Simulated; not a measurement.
```
CELL_PARAMETERS angstrom
      3.56707    -0.03246     0.00000
     -0.03246     3.56707     0.00000
      0.00000     0.00000     5.16596
ATOMIC_POSITIONS crystal
  Hf 0.00000 0.00000 0.00000
  Hf 0.50000 0.50000 0.50000
  O  0.00000 0.50000 0.20010
  O  0.00000 0.50000 0.70010
  O  0.50000 0.00000 0.29990
  O  0.50000 0.00000 0.79990
```

No spin polarisation.

All numbers come from Kohn–Sham DFT with the PBEsol functional, run with PAW and 420 eV plane waves, scalar-relativistic without spin-orbit coupling. Γ-centred 9×9×7 mesh, Fermi–Dirac width 0.05 eV.

**Question.** Estimate the stress (xx, yy, zz, yz, xz, xy; compression positive).

**Answer.** (0.00, 0.00, 0.03, 0.00, 0.00, 3.26) GPa.

**Question.** What band gap does the calculation give?

**Answer.** 4.54 eV.

**Question.** Estimate the gap character.

**Answer.** Indirect, k = (0, 0, 0.429) in the run's primitive reciprocal basis → Γ.

Spin-orbit coupling, missing from the scalar runs, can matter with Hf. The cells carry an imposed strain or load. No phonon test of stability was made. The cell was made from HfO$_{2}$ (space group P4_2/nmc, No. 137) by this change: tensor shear ε_xy = −0.91 %. This is not the structure that HfO2 has at room temperature and ambient pressure.
